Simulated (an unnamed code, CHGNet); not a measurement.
For MoSi2 (P6₂22, No. 180; start mp-8938; another space group than a measured phase of this formula), the machine-learned potential CHGNet-r²SCAN (trained on r²SCAN data) gives:

* **lattice parameter a**: 4.581 Å
* **c axis length**: 6.573 Å
* **formation enthalpy**: -0.505 eV/atom

Q: What does PBE-D4 in the unnamed code (plane waves, PAW) give for the same quantities?

A: 
- lattice constant a: 4.566 Å (falls by 0.3 %)
- lattice parameter c: 6.554 Å (shrinks by 0.3 %)
- formation enthalpy: -0.600 eV/atom (moves by -0.095 eV/atom)

Changes are worked out from the printed values.

Unless a cell is named, each level is at its own relaxed cell (CHGNet-r²SCAN 13.27, PBE-D4 13.15 Å³/atom).

Caveats: the relaxation could not lower the start's symmetry, so the cell can be a saddle point above a distorted one (CHGNet-r²SCAN, PBE-D4). The unnamed code's density-functional and Hartree–Fock values are scalar-relativistic unless marked +SOC, with PAW data made under PBE.

A start named mp-… is a Materials Project structure, which can be a computed phase never made.

The unnamed code is an electronic-structure program.
